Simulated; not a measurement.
A constructed model of the (111)B surface of zinc-blende InP, P-terminated, 2x2 Al adatom at H3 (bottom of the slab: 3 H on 4 bottom sites)

All values below come from r2SCAN, at the PBE geometry (plane waves to 500 eV, PAW).

Model: 36-atom slab, 13.9 Å thick at the start with caps and adatoms (thin: gaps and levels are the slab's own), 3x3x1 mesh, Fermi-Dirac 0.025 eV, dipole correction, single point; on the structure that PBE left under its start's symmetry; no spin, no spin-orbit, no U. In PBE it is, or lies within 0.01 eV a 1x1 cell of, the lowest of the 2 structures of its composition computed so far; subsurface sites and larger cells were not tried.

| Property | Value |
|---|---|
| gap of the slab on its k-mesh | 0.24 eV |
| highest filled level below the top vacuum level | 5.32 eV |
| cost | around 3 core-minutes (rough) |
